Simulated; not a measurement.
# Step by step: energy of the reaction between neutral defects in AlN (wurtzite, P6₃mc)

This concerns the energy of the reaction between neutral defects in AlN (wurtzite, P6₃mc). Reaction: cell B + Al (fcc) → cell A. A negative value means that the right-hand side lies lower.

A: a supercell of 72 sites of AlN (wurtzite, P6₃mc) with Cr off the lattice sites (6 N at 2.14–2.32 Å and 6 Al at 2.23–2.41 Å); spin state with PBE: no moments.

B: a supercell of 72 sites of AlN (wurtzite, P6₃mc) with Cr on an Al site (4 N at 1.97 Å); an odd number of electrons; spin state with PBE: net moment 3.0 μB a cell.

Method: PAW, neutral cells at 0 K with nuclei at rest, on structures from PBE. The program runs with its default PAW set. Other levels take these structures. The lattices are those relaxed with PBE, so at other levels the solids can be strained, which adds to the spread. Larger cells are relaxed from a start prepared with the learned potential CHGNet, on a coarser mesh till forces fall under 0.03 eV/Å, which some starts already meet. A dispersion term (D3(BJ), or D4 for r2SCAN) was computed beside these levels and is taken off wherever the name lacks it. No Hubbard U is applied. No search over spin orders was made beyond those shown. Cell A has symmetry P3m1 within 0.02 Å and got no random move, so less symmetric positions, which may lie lower, weren't tried.

Total energies of the cells in eV, at zero smearing width. They compare only within one column; the weights balance every element.

| cell | atoms | weight | r2SCAN | PBEsol |
|---|---|---|---|---|
| A: AlN:Cr_i | 73 | +1 | -36799.90452 | -35956.19562 |
| B: AlN:Cr_Al | 72 | −1 | -36264.22191 | -35435.31721 |
| Al (fcc) | 1 | −1 | -540.40590 | -524.54786 |

r2SCAN: (-36799.90452) − (-36264.22191) − (-540.40590) = 4.723 eV.

PBEsol: (-35956.19562) − (-35435.31721) − (-524.54786) = 3.669 eV.

What follows from the r2SCAN value: Per mole of the reaction as written, 4.723 eV × 96.485 = 455.7 kJ.
